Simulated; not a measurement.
Worked example: self-consistent single point of SnO2 (Cmm2, 6 atoms in the cell) in the unnamed code.

Computed with PBE, norm-conserving files (source: dft) (plane waves; the unnamed code).

The change in words: lattice scaled by 0.98; basis.ecutwfc: 420 eV → 1055 eV; hamiltonian.pseudopotentials: {kind: paw} (the program's default PAW files) → {kind: nc, source: dft}. Reference geometry:
```xyz
6
Lattice="4.7258 0.0000 0.0000 0.0000 4.7258 0.0000 0.0000 0.0000 3.1804" Properties=species:S:1:pos:R:3 pbc="T T T"
Sn     0.0000     0.0000     0.0500
Sn     2.3629     2.3629     1.5902
O      1.4508     1.4508     0.0000
O      3.8137     0.9121     1.5902
O      0.9121     3.8137     1.5902
O      3.2750     3.2750     0.0000
```

Reference input (self-consistent single point, DFT, PBE, plane waves, default PAW files): basis.ecutwfc = 420 eV; kpoints.mp_grid.grid = 5 5 8; hamiltonian.xc = pbe; hamiltonian.pseudopotentials = {kind: paw} (the program's default PAW files); scf.occupations.method = fermi_dirac; scf.occupations.width = 0.01 eV. This run's input differs from it in these lines:

Unnamed-code input:
```diff
@@ -3,5 +3,5 @@
   lattice:
-    - [4.725780, 0.000000, 0.000000]
-    - [0.000000, 4.725780, 0.000000]
-    - [0.000000, 0.000000, 3.180430]
+    - [4.631264, 0.000000, 0.000000]
+    - [0.000000, 4.631264, 0.000000]
+    - [0.000000, 0.000000, 3.116821]
   atoms:
@@ -14,3 +14,3 @@
 basis:
-  ecutwfc: 420.0
+  ecutwfc: 1055.0
 kpoints:
@@ -19,3 +19,3 @@
   xc: pbe
-  pseudopotentials: { kind: paw }
+  pseudopotentials: { kind: nc, source: dft }
 scf:
```

Log, with long lists cut:

```
SCF iter   1: F=—  HF=-6273.107038 eV  |F-HF|=—  |Δ(HF+E_count)|=         —  Δρ=9.99e-2  dr2=4.53e0  ethr=3.10e-3  ⟨swp⟩=15.0  Hψ=12178  notcnv=0
all-band conjugate gradients solve this SCF's bands
preconditioner: auto → Resta (q_TF=auto, 2.616 Å⁻¹)
SCF iter   2: F=—  HF=-6271.895489 eV  |F-HF|=—  |Δ(HF+E_count)|=    1.21e0  Δρ=4.20e-2  dr2=5.52e-1  ethr=3.10e-3  ⟨swp⟩=5.0  Hψ=4332  notcnv=0  defer=77
   [... lines left out ...]
SCF iter   6: F=—  HF=-6271.831999 eV  |F-HF|=—  |Δ(HF+E_count)|=   1.97e-4  Δρ=1.70e-4  dr2=1.27e-5  ethr=3.06e-7  ⟨swp⟩=4.2  Hψ=4151  notcnv=0  defer=77
SCF iter   7: F=—  HF=-6271.831842 eV  |F-HF|=—  |Δ(HF+E_count)|=   1.56e-4  Δρ=1.58e-4  dr2=1.22e-5  ethr=2.44e-8  ⟨swp⟩=4.3  Hψ=4019  notcnv=0  defer=77
SCF iter   8: F=—  HF=-6271.831840 eV  |F-HF|=—  |Δ(HF+E_count)|=   2.54e-6  Δρ=2.06e-5  dr2=1.12e-7  ethr=1.92e-10  ⟨swp⟩=23.8  Hψ=15993  notcnv=0
SCF iter   9: F=-6271.831840 eV  HF=-6271.831840 eV  |F-HF|=1.11e-9  |Δ(HF+E_count)|=   9.39e-8  Δρ=4.43e-6  dr2=8.96e-9  ethr=1.92e-10  ⟨swp⟩=8.5  Hψ=8159  notcnv=0
SCF 1 converged in 9 iterations: F = -6271.831840 eV  dr2 = 8.96e-9
Free energy (F): -6271.831840 eV
Internal energy: -6271.831840 eV  (E = F + TS)
E sigma→0 (E₀):  -6271.831840 eV
Fermi energy:    11.780002 eV
--- Forces (eV/Å), atoms counted from 1 ---
  atom   1  Sn     0.00000000     0.00000000    -1.42189894
  atom   2  Sn     0.00000000    -0.00000000     0.02261572
  atom   3  O     -0.40502537    -0.40502537    -0.00313707
  atom   4  O     -0.45388106     0.45388106     0.70277517
  atom   5  O      0.45388106    -0.45388106     0.70277517
  atom   6  O      0.40502537     0.40502537    -0.00313707
--- Stress (GPa, compression-positive) ---
       27.148354      -0.268397      -0.000000
       -0.268397      27.148354      -0.000000
       -0.000000      -0.000000      35.715533
  P = ⅓ Tr σ = 30.0041 GPa (300.041 kbar)
  The stress holds the Pulay correction. Without it, at fixed plane waves, as pw.x and ABINIT print it: P = 27.0215 GPa
```

The run converged in 9 iterations. Against the reference run the pressure goes from 12.93 to 30.00 GPa, the largest force goes from 1.126 to 1.422 eV/Å and the gap on the mesh goes from 1.361 to 2.103 eV.

The starting cell has typed, rounded lattice constants, without a prior relaxation at this level. Its lattice was rescaled by up to half a per cent. One atom was moved a little off its site on purpose. For this run, on top of that: lattice scaled by 0.98. Forces in this geometry exceed 1 eV/Å. The unnamed code's pressure includes its estimate of the finite-basis (Pulay) stress. Without the estimate this run gives 27.02 GPa. The cutoff lies below the one recommended for these files.

Cost on one core of a shared machine: roughly 50 s.
